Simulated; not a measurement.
Response to strain in HgTe

Take HgTe in the zinc blende structure (space group F-43m, No. 216; a = 6.5728 Å) as the base. Axes: x, y, z lie along the cube axes.

Strains are applied to the cell and any free atomic positions relax.

Calculations: r2SCAN/PAW, no spin-orbit coupling.

Candidates:
(a) tensor shear ε_xy = +1.71 %
(b) tensor shear ε_xy = +1.43 %
(c) tensor shear ε_xy = +1.14 %
(d) tensor shear ε_xy = +0.57 %
(e) tensor shear ε_xy = +2.00 %

Notes on the quantities. energy relative to the base: free energy F.

Task: Estimate the energy of each relative to the base, in meV/atom, and list them from the highest down.

Result: (e) tensor shear ε_xy = +2.00 % (+3.6 meV/atom), (a) tensor shear ε_xy = +1.71 % (+2.6 meV/atom), (b) tensor shear ε_xy = +1.43 % (+1.9 meV/atom), (c) tensor shear ε_xy = +1.14 % (+1.2 meV/atom), (d) tensor shear ε_xy = +0.57 % (+0.3 meV/atom)

Whether these cells are dynamically stable was not tested. The final runs are not spin-polarised.
